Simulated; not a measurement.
## Na2S: energy against strain

Na2S (antifluorite, Fm-3m, 23.611 Å³/atom at rest) under an equal strain ε in the (111) plane with the normal axis free, as in a coherent film. PBE in a plane-wave DFT program (PAW, default set), 420 eV, 9×9×9 Γ-centred mesh, Fermi-Dirac smearing 0.05 eV; ions are relaxed within the symmetry of each cell.

Here s stands for strain and y for E less E0.

| strain (%) | E less E0 (meV/atom) |
|---|---|
| -1.25 | 1.36 |
| -0.83 | 0.60 |
| -0.42 | 0.15 |
| 0.00 | 0.00 |
| 0.42 | 0.15 |
| 0.83 | 0.57 |
| 1.25 | 1.27 |
| 2.50 | ? |

Problem. Fit y against s with a parabola, and predict the withheld value at s = 2.50.

Solution. Least squares gives y = 0.002 - 0.0283·s + 0.8409·s². Residuals (row less fit): 0.009, -0.005, -0.012, -0.002, 0.012, 0.012, -0.011; standard error 0.013 (degrees of freedom: 4). Twice the quadratic coefficient over the volume, 2 × 0.8409 meV × 10⁴ × 0.1602 / 23.611 Å³, is twice the biaxial elastic modulus of this plane = 114 ± 1.1 GPa. At the withheld row, y = 0.002 - 0.0283 × 2.50 + 0.8409 × 2.50² = 5.187 meV/atom. The calculation gives 4.95 meV/atom, 0.237 meV/atom below the prediction (4.8 % of the range of y in the table). The row lies outside the fitted rows, so this is an extrapolation. From the scatter of the fitted rows alone, a prediction at this place has a standard error of 0.049 meV/atom, so the miss is 4.8 times that.

One order more, fitted to all 13 runs of the series, follows each within 0.01, so the miss is the next term of a smooth law. Rows are the converged runs of the series near zero and its far end; series whose fitted rows scatter by over a few per cent of the range, as at a crossing or softening among them, aren't shown in this form. Most that stay on the fit to the last digits aren't either.
